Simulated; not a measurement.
Cell and atoms of amorphous Si₆₄:

```yaml
crystal:
  lattice:
    - [11.04871, 0.00000, 0.00000]
    - [0.00000, 11.04871, 0.00000]
    - [0.00000, 0.00000, 11.04871]
  atoms:
    - { symbol: Si, position: [0.22189, 0.36146, 0.73661] }
    - { symbol: Si, position: [0.53797, 0.91126, 0.35861] }
    - { symbol: Si, position: [0.09708, 0.49708, 0.04843] }
    - { symbol: Si, position: [0.19484, 0.09728, 0.73272] }
    - { symbol: Si, position: [0.70863, 0.97320, 0.20982] }
    - { symbol: Si, position: [0.22740, 0.57498, 0.73106] }
    - { symbol: Si, position: [0.48778, 0.79172, 0.80077] }
    - { symbol: Si, position: [0.57543, 0.40015, 0.74023] }
    - { symbol: Si, position: [0.22589, 0.45181, 0.22246] }
    - { symbol: Si, position: [0.92139, 0.90025, 0.15709] }
    - { symbol: Si, position: [0.33543, 0.36851, 0.49874] }
    - { symbol: Si, position: [0.66496, 0.82520, 0.52327] }
    - { symbol: Si, position: [0.02593, 0.80608, 0.82473] }
    - { symbol: Si, position: [0.16265, 0.10713, 0.43140] }
    - { symbol: Si, position: [0.76456, 0.55168, 0.82129] }
    - { symbol: Si, position: [0.80821, 0.11042, 0.36075] }
    - { symbol: Si, position: [0.31383, 0.72814, 0.05443] }
    - { symbol: Si, position: [0.46667, 0.20307, 0.50434] }
    - { symbol: Si, position: [0.63832, 0.06826, 0.82071] }
    - { symbol: Si, position: [0.09919, 0.99753, 0.09166] }
    - { symbol: Si, position: [0.83903, 0.73398, 0.06361] }
    - { symbol: Si, position: [0.30939, 0.82833, 0.53794] }
    - { symbol: Si, position: [0.15593, 0.66046, 0.91941] }
    - { symbol: Si, position: [0.67073, 0.87312, 0.73857] }
    - { symbol: Si, position: [0.41271, 0.26895, 0.70948] }
    - { symbol: Si, position: [0.95878, 0.67617, 0.63387] }
    - { symbol: Si, position: [0.26926, 0.26829, 0.11427] }
    - { symbol: Si, position: [0.92653, 0.28705, 0.69448] }
    - { symbol: Si, position: [0.50935, 0.69521, 0.98275] }
    - { symbol: Si, position: [0.42640, 0.12468, 0.05466] }
    - { symbol: Si, position: [0.91619, 0.24432, 0.22901] }
    - { symbol: Si, position: [0.12908, 0.60375, 0.53779] }
    - { symbol: Si, position: [0.16636, 0.89292, 0.67976] }
    - { symbol: Si, position: [0.77091, 0.43629, 0.99964] }
    - { symbol: Si, position: [0.14414, 0.31657, 0.94130] }
    - { symbol: Si, position: [0.67947, 0.23759, 0.48941] }
    - { symbol: Si, position: [0.39766, 0.67036, 0.65742] }
    - { symbol: Si, position: [0.64205, 0.76741, 0.13652] }
    - { symbol: Si, position: [0.96150, 0.21481, 0.89130] }
    - { symbol: Si, position: [0.58115, 0.49922, 0.93211] }
    - { symbol: Si, position: [0.42427, 0.10691, 0.84022] }
    - { symbol: Si, position: [0.36858, 0.01778, 0.45795] }
    - { symbol: Si, position: [0.51842, 0.70308, 0.29786] }
    - { symbol: Si, position: [0.31737, 0.91948, 0.83474] }
    - { symbol: Si, position: [0.31795, 0.64315, 0.24633] }
    - { symbol: Si, position: [0.64829, 0.09710, 0.04176] }
    - { symbol: Si, position: [0.49291, 0.50695, 0.57085] }
    - { symbol: Si, position: [0.62947, 0.61704, 0.45645] }
    - { symbol: Si, position: [0.19046, 0.74233, 0.38594] }
    - { symbol: Si, position: [0.30152, 0.93904, 0.04795] }
    - { symbol: Si, position: [0.11024, 0.27403, 0.56823] }
    - { symbol: Si, position: [0.87555, 0.82252, 0.50623] }
    - { symbol: Si, position: [0.11734, 0.16476, 0.22337] }
    - { symbol: Si, position: [0.81181, 0.23545, 0.04147] }
    - { symbol: Si, position: [0.75730, 0.44664, 0.45633] }
    - { symbol: Si, position: [0.10449, 0.42946, 0.41205] }
    - { symbol: Si, position: [0.97067, 0.01070, 0.46847] }
    - { symbol: Si, position: [0.91308, 0.44200, 0.31180] }
    - { symbol: Si, position: [0.90269, 0.54236, 0.12281] }
    - { symbol: Si, position: [0.00093, 0.83180, 0.33823] }
    - { symbol: Si, position: [0.71674, 0.23482, 0.70139] }
    - { symbol: Si, position: [0.05778, 0.02730, 0.88522] }
    - { symbol: Si, position: [0.85749, 0.48604, 0.64449] }
    - { symbol: Si, position: [0.81631, 0.75585, 0.85115] }
```

Calculation: PBE, scalar-relativistic without spin-orbit coupling (plane waves to 420 eV, PAW). Neutral PBE cell, which sets pressure and energy: sampling: a 2×2×2 Γ-centred mesh; Fermi-Dirac width 0.05 eV; no spin polarisation.

Preparation: random packing, a CHGNet melt and quench, and a DFT relaxation. The hot cell started wider than the set density and was brought back towards it in steps. It is the lowest in DFT energy of 2 quenches. It is a model cell: composition and starting density were chosen by hand, and all elements were melted together. No dispersion term was used. A short ab initio anneal came between quench and relaxation. Its density started from a set value of 2.17 and ended at 2.21 g/cm³. The simulated quench (nominally 120 K/ps over its main leg) is rapid and tends to freeze in more defects than a deposited or slowly cooled glass has. Values belong to this one cell and scatter from quench to quench. The volume was free in the relaxation, at fixed shape.

Problem. Give the pressure, the energy against reference phases and the spacing of the highest filled and lowest empty levels.

Solution. 
The pressure on a 2×2×2 Γ-centred mesh comes out as -0.02 GPa, the largest force and stress component on that mesh (the relaxation ran on one k-point at (1/4, 1/4, 1/4)) comes out as 0.22 eV/Å and 0.9 GPa and the energy relative to silicon (lowest mix at this level among the phases computed, not always the ambient ones) comes out as 0.304 eV/atom. The gap on a 2×2×2 Γ-centred mesh (PBE) comes out as within the smearing (under twice its width).

Problem. At PBE and the zone centre, how localised are the states just below and above the Fermi level (participation number: the atoms over which a state spreads)?

Solution. The highest filled state is spread over 39.0 atoms' worth, largest on Si11, with weights by element (charge in smoothed Voronoi cells) Si 1.00. The lowest empty state is spread over 31.4 atoms' worth, largest on Si26, with weights by element (charge in smoothed Voronoi cells) Si 1.00.

The smearing partly fills the levels around the Fermi energy, though a spacing of about 0.1 eV remains on the 2×2×2 mesh. So small a spacing in one fast-quenched cell at PBE doesn't show the material to be a metal.

Neighbours within Si-Si 2.68 Å count as bonded.

A PBE run started with 1 μB on atoms that lack a bond or may hold spare charge lost its moments; other starts weren't tried.
